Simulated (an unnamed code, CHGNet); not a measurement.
# How the lattice constant a of TaS2 (P6₃/mmc, No. 194; undistorted form, which takes a superstructure on cooling) moves with the method

No measured value is used here.

```tsv
level (code)	value (Å)
CHGNet 0.3.0	3.345
LDA (unnamed code)	3.270
PBE (unnamed code)	3.341
PBEsol (unnamed code)	…
PBE-D3(BJ) (unnamed code)	3.301
```

Q: What belongs in the gaps?

A: 
- PBEsol (unnamed code), value (Å): 3.294

Density-functional levels without +SOC have no spin–orbit coupling. All levels keep the same layer stacking, but the spacing of the weakly bound layers varies far more than a: c is 13.61 Å with CHGNet 0.3.0, 13.92 Å with PBE and 11.74 Å with PBE-D3(BJ). The unnamed code's density-functional and Hartree–Fock values are scalar-relativistic unless marked +SOC, with PAW data made under PBE.

Machine-learned potentials (CHGNet 0.3.0) are trained on DFT data: a solid inside that data is no test of them.
